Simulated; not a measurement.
Consider WSe$_{2}$ in the 2H-MoS2 type structure (space group P6_3/mmc, No. 194; a = 3.230 Å, c = 12.411 Å; layered, stacked along the Cartesian z axis).

The values are results of PBEsol-D3(BJ) (PAW, no spin-orbit coupling), earlier PAW set, not measurements.

For the base:

- Band gap: 0.67 eV
- Volume per atom: 18.69 Å³

Perturbation: the layers are restacked (two layers a cell, second shifted by a/√3 one way, start P-6m2; a/√3 is a third of the long diagonal of a hexagonal layer's cell, and shifts in brackets are in units of the in-plane vectors) and relaxed.

Starting cell:

```xyz
6
Lattice="-1.6152 -2.7976 0.0000 -1.6152 2.7976 0.0000 0.0000 0.0000 -12.4106" Properties=species:S:1:pos:R:3 pbc="T T T"
Se    -1.6152    -0.9325     0.0000
W     -1.6152     0.9325   -10.7295
Se    -1.6152    -0.9325    -9.0483
Se    -3.2304     0.0000    -6.2053
W     -1.6152    -0.9325    -4.5242
Se    -3.2304     0.0000    -2.8430
```

Q: Estimate the effect on the band gap, energy relative to the base, gap character and volume per atom.

A: The band gap goes up by 0.033 eV, from 0.67 eV to 0.71 eV; the energy rises by 4 meV/atom; the gap character (in this cell's own zone, which can be folded) amounts to indirect, Γ → K–Γ (41 % along); the volume per atom rises by 0.022 Å³, from 18.69 Å³ to 18.72 Å³.

Spin-orbit coupling, missing from the scalar runs, can matter with W. No phonon test of stability was made. Labels are those of the standard path for the cell's own space group.
